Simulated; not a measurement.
Start of a relaxation of Bi2Se3 on Bi2Se3 (facing atoms over hollows or bridges):

```yaml
crystal:
  lattice:
    - [4.12556, 0.00000, 0.00000]
    - [-2.06278, 3.57284, 0.00000]
    - [0.00000, 0.00000, 35.90000]
  atoms:
    - { symbol: Se, position: [0.33333, 0.66667, 0.25070] }
    - { symbol: Bi, position: [0.66667, 0.33333, 0.29805] }
    - { symbol: Se, position: [0.00000, 0.00000, 0.35376] }
    - { symbol: Bi, position: [0.33333, 0.66667, 0.40947] }
    - { symbol: Se, position: [0.66667, 0.33333, 0.45682] }
    - { symbol: Se, position: [0.00000, 0.00000, 0.54318] }
    - { symbol: Bi, position: [0.66667, 0.33333, 0.59053] }
    - { symbol: Se, position: [0.33333, 0.66667, 0.64624] }
    - { symbol: Bi, position: [0.00000, 0.00000, 0.70195] }
    - { symbol: Se, position: [0.66667, 0.33333, 0.74930] }
```

Method: PBE+D3(BJ) (plane waves to 420 eV, PAW). Spin–orbit coupling is left out. Its k-point mesh 9×9×1, Fermi–Dirac width 0.01 eV. A dipole correction is on.

Held fixed: the whole cell; free forces relaxed under 0.012 eV/Å.

Task: What does it relax into, and how much energy is released?

Result: The energy falls by 0.288 eV, and the end has space group P3m1, which the start had and the run cannot lower; the largest move of an atom within the cell is 0.598 Å (Se10).

```yaml
crystal:
  lattice:
    - [4.12556, 0.00000, 0.00000]
    - [-2.06278, 3.57284, 0.00000]
    - [0.00000, 0.00000, 35.90000]
  atoms:
    - { symbol: Se, position: [0.33333, 0.66667, 0.26728] }
    - { symbol: Bi, position: [0.66667, 0.33333, 0.31128] }
    - { symbol: Se, position: [0.00000, 0.00000, 0.36522] }
    - { symbol: Bi, position: [0.33333, 0.66667, 0.41910] }
    - { symbol: Se, position: [0.66667, 0.33333, 0.46312] }
    - { symbol: Se, position: [0.00000, 0.00000, 0.53693] }
    - { symbol: Bi, position: [0.66667, 0.33333, 0.58097] }
    - { symbol: Se, position: [0.33333, 0.66667, 0.63474] }
    - { symbol: Bi, position: [0.00000, 0.00000, 0.68868] }
    - { symbol: Se, position: [0.66667, 0.33333, 0.73266] }
```
